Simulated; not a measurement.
**Energy of MoGe (space group No. 109) less that of MoGe (space group No. 198), by level of theory**

Both crystals are hypothetical: MoGe set in the NbAs structure type (No. 109) and in the FeSi structure type (No. 198), then relaxed. No measured value is used here.

```
level (code)         value (meV/atom)
-------------------  ----------------
PBE                       55
PBEsol                    67
PBE-D3(BJ)                78
```

Each level is taken at its own relaxed cell. The program's density-functional and Hartree–Fock values are scalar-relativistic unless marked +SOC, with PAW data made under PBE.

The program is a first-principles code.
